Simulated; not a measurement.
Start of a relaxation of theta TaN (0 0 1) on zinc-blende GaAs (1 1 1) (film strained to the substrate, started from cuts of the bulks and a machine-learned relaxation; slabs As16Ga16 and N28Ta21, which can lie off the formulas), prepared with a machine-learned potential:

```
CELL_PARAMETERS angstrom
      8.12558     0.00000     0.00246
      4.06279     7.03696     0.00658
     -1.34672    -2.32661    24.71988
ATOMIC_POSITIONS crystal
  As 0.80591 0.90968 0.06526
  As 0.52455 0.79235 0.98672
  As 0.77977 0.22725 0.06449
  As 0.48889 0.20305 0.06485
  As 0.51999 0.50222 0.19392
  As 0.02827 0.48754 0.18224
  As 0.52938 0.98950 0.19749
  As 0.03392 0.99479 0.19612
  As 0.19180 0.21456 0.32778
  As 0.69442 0.21036 0.32875
  As 0.19611 0.69569 0.32412
  As 0.70543 0.69483 0.32451
  As 0.86220 0.91436 0.45213
  As 0.36474 0.90887 0.45335
  As 0.86688 0.41693 0.47076
  As 0.36195 0.41598 0.47096
  Ga 0.85058 0.31060 0.15950
  Ga 0.37558 0.30395 0.16046
  Ga 0.85905 0.82827 0.16110
  Ga 0.36203 0.82105 0.16005
  Ga 0.52965 0.02724 0.29772
  Ga 0.03166 0.02732 0.29706
  Ga 0.52989 0.52738 0.29396
  Ga 0.03125 0.52053 0.28414
  Ga 0.20341 0.71879 0.42334
  Ga 0.70732 0.71783 0.42358
  Ga 0.19145 0.24740 0.42736
  Ga 0.68724 0.25190 0.42838
  Ga 0.92460 0.50405 0.56634
  Ga 0.39147 0.36652 0.56905
  Ga 0.86216 0.89807 0.54656
  Ga 0.33537 0.91551 0.54922
  N  0.99477 0.29940 0.61629
  N  0.56323 0.43022 0.61702
  N  0.86135 0.00457 0.61857
  N  0.43042 0.15343 0.61643
  N  0.72336 0.70907 0.61664
  N  0.28694 0.86454 0.61802
  N  0.15133 0.56598 0.61542
  Ta 0.19095 0.35117 0.66343
  Ta 0.75730 0.49464 0.66319
  Ta 0.04818 0.07118 0.66312
  Ta 0.62083 0.20869 0.66452
  Ta 0.90955 0.77776 0.66287
  Ta 0.48133 0.92400 0.66170
  Ta 0.33284 0.64040 0.66346
  N  0.99757 0.32499 0.72251
  N  0.57008 0.46841 0.72373
  N  0.85886 0.03931 0.72254
  N  0.43099 0.17864 0.72234
  N  0.71423 0.75299 0.72254
  N  0.28560 0.89708 0.72262
  N  0.14349 0.61183 0.72235
  Ta 0.19054 0.39052 0.77775
  Ta 0.76232 0.53361 0.77861
  Ta 0.04718 0.10520 0.77918
  Ta 0.61975 0.24720 0.77969
  Ta 0.90467 0.82077 0.77865
  Ta 0.47640 0.96181 0.77802
  Ta 0.33256 0.67720 0.77889
  N  0.00335 0.35917 0.83361
  N  0.57183 0.50313 0.83576
  N  0.85754 0.07598 0.83490
  N  0.42689 0.22106 0.83328
  N  0.71610 0.79032 0.83485
  N  0.28449 0.93420 0.83536
  N  0.14029 0.64680 0.83353
  Ta 0.19016 0.42995 0.89551
  Ta 0.76712 0.56580 0.89363
  Ta 0.05172 0.13989 0.89693
  Ta 0.62152 0.28982 0.89737
  Ta 0.90207 0.85835 0.89635
  Ta 0.47618 0.00474 0.89310
  Ta 0.32999 0.71416 0.89394
  N  0.00336 0.39004 0.93570
  N  0.56998 0.55102 0.94118
  N  0.85878 0.10751 0.93545
  N  0.43038 0.25500 0.93437
  N  0.70250 0.82148 0.93947
  N  0.29978 0.95818 0.94073
  N  0.13867 0.68253 0.93538
```

All values below come from PBE (plane waves to 420 eV, PAW). Spin–orbit coupling is left out; the runs are not spin-polarised. Its k-point mesh 4×4×1, Fermi–Dirac width 0.05 eV.

Held fixed: cell quantities a, b, gamma; free forces relaxed under 0.04 eV/Å.

**Question.** What does it relax into, and how much energy is released?

**Answer.** The energy falls by 3.202 eV, and the end has space group P1.

```
CELL_PARAMETERS angstrom
      8.12447     0.00062     0.13478
      4.06288     7.03691    -0.00356
     -0.94432    -2.59502    25.20608
ATOMIC_POSITIONS crystal
  As 0.84965 0.85576 0.07070
  As 0.48780 0.82979 0.98041
  As 0.84892 0.16179 0.06967
  As 0.54289 0.16214 0.07029
  As 0.56559 0.43636 0.20782
  As 0.06039 0.44491 0.19364
  As 0.56317 0.95303 0.20692
  As 0.05143 0.95324 0.20787
  As 0.20131 0.17972 0.33491
  As 0.71166 0.16074 0.33919
  As 0.20898 0.66356 0.33693
  As 0.70855 0.66636 0.33514
  As 0.86548 0.86539 0.46925
  As 0.34340 0.90816 0.46895
  As 0.84680 0.39225 0.46576
  As 0.36281 0.38496 0.46981
  Ga 0.89341 0.25831 0.16470
  Ga 0.40981 0.25924 0.16480
  Ga 0.89307 0.77819 0.16518
  Ga 0.39542 0.77510 0.19711
  Ga 0.54220 0.98948 0.30512
  Ga 0.04907 0.98666 0.30617
  Ga 0.54767 0.48319 0.30618
  Ga 0.04411 0.49021 0.29525
  Ga 0.19977 0.70599 0.43579
  Ga 0.68367 0.71283 0.43329
  Ga 0.18991 0.21828 0.43284
  Ga 0.69792 0.19554 0.43760
  Ga 0.79688 0.45455 0.56099
  Ga 0.39379 0.39166 0.56664
  Ga 0.90608 0.79488 0.56175
  Ga 0.27033 0.06204 0.56463
  N  0.02546 0.28829 0.60681
  N  0.58934 0.43723 0.60514
  N  0.87447 0.00555 0.61254
  N  0.42669 0.16745 0.60434
  N  0.74099 0.71959 0.60698
  N  0.30091 0.88117 0.61215
  N  0.15924 0.58823 0.60786
  Ta 0.19381 0.37277 0.65947
  Ta 0.77246 0.50675 0.66204
  Ta 0.05078 0.07653 0.65909
  Ta 0.63100 0.21729 0.65771
  Ta 0.91867 0.79037 0.66335
  Ta 0.49535 0.92949 0.65803
  Ta 0.34460 0.65945 0.65849
  N  0.00210 0.34018 0.71747
  N  0.57317 0.48284 0.71667
  N  0.85810 0.05484 0.71850
  N  0.43056 0.19769 0.71621
  N  0.71665 0.76763 0.71787
  N  0.28885 0.91157 0.71779
  N  0.14630 0.62616 0.71812
  Ta 0.18554 0.41061 0.77383
  Ta 0.75525 0.55373 0.77398
  Ta 0.04085 0.12621 0.77374
  Ta 0.61313 0.26698 0.77304
  Ta 0.90036 0.83951 0.77487
  Ta 0.47105 0.98115 0.77300
  Ta 0.32873 0.69697 0.77321
  N  0.98365 0.38447 0.82692
  N  0.55915 0.52268 0.82880
  N  0.84314 0.10116 0.82826
  N  0.42080 0.23737 0.82638
  N  0.70426 0.81591 0.82932
  N  0.26748 0.96127 0.82896
  N  0.13135 0.67322 0.82699
  Ta 0.16757 0.46052 0.89438
  Ta 0.75444 0.58541 0.88788
  Ta 0.02541 0.16677 0.89065
  Ta 0.60298 0.31607 0.89025
  Ta 0.87655 0.89284 0.89103
  Ta 0.45443 0.04251 0.88741
  Ta 0.29762 0.74307 0.88766
  N  0.97604 0.42260 0.93119
  N  0.53524 0.60148 0.93451
  N  0.82818 0.14173 0.93208
  N  0.40109 0.28728 0.93069
  N  0.66189 0.84959 0.93484
  N  0.28710 0.97822 0.93467
  N  0.11148 0.71346 0.93132
```
